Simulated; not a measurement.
Input:

End structure of one O on a slab of composition ScC (8 atoms a cell, 7.0 Å from the lowest to the highest atom), built from the crystal ScC of space group 225, at the in-plane lattice given, started with O 1.9 Å from Sc:

```xyz
9
Lattice="3.3133 0.0000 0.0000 -3.3133 3.3133 0.0000 0.0000 0.0000 26.0000" Properties=species:S:1:pos:R:3 pbc="T T T"
C      0.0000     0.0000     8.0000
C     -1.6567     1.6567    10.3429
C      0.0046    -0.0017    12.7276
C     -1.7451     1.6559    14.9883
Sc     0.0000     0.0000    10.3429
Sc    -1.6567     1.6567     8.0000
Sc    -0.0584    -0.0006    14.9384
Sc    -1.6798     1.6557    12.6466
O      0.7770     1.6565    16.0578
```

Set-up: 9 atoms; mesh 12x9x1; 0.1 eV smearing; dipole correction on; single point; on the structure that PBE left; no spin, no spin-orbit, no U, no dispersion correction.

More negative is more strongly bound.

**Question.** Predict the work function of the top face from the program with r2SCAN, at the PBE geometry.

**Answer.** 4.61 eV

**Question.** What is the computed adsorption energy against ½ O2(g) at the same level (r2SCAN, at the PBE geometry)?

**Answer.** -3.85 eV

**Question.** By how much does the top vacuum level, measured from the bottom one, shift from its value on the same slab when clean (r2SCAN, at the PBE geometry)?

**Answer.** 0.24 eV
